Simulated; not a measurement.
A structure of GaN-ML on WSe2 (WSe2 trigonal-prismatic (1H); the planes next to the gap being Se below and Ga/N above; GaN-ML a predicted or substrate-bound sheet, here free; layers strained to one cell) off equilibrium:

```xyz
5
Lattice="3.2855 0.0000 0.0000 -1.6427 2.8453 0.0000 0.0000 0.0000 24.7100" Properties=species:S:1:pos:R:3 pbc="T T T"
Se     1.6427     0.9484     9.0000
W      0.0000     1.8969    10.6800
Se     1.6427     0.9484    12.3600
Ga     1.6427     0.9484    15.7100
N      0.0000     0.0000    15.7100
```

These are PBE (plane waves to 420 eV, PAW) values and carry that method's errors. No spin–orbit coupling and no dispersion term, so the van der Waals attraction between the layers is largely missing. Its k-point mesh 12×12×1, Fermi–Dirac width 0.01 eV. A dipole correction is on.

**Question.** What forces act on the atoms (eV/Å, in the order given)?

**Answer.** 
```tsv
atom	Fx	Fy	Fz
Se1	0.000	0.000	-0.205
W2	0.000	0.000	0.033
Se3	0.000	0.000	0.101
Ga4	0.000	0.000	0.002
N5	0.000	0.000	0.069
```
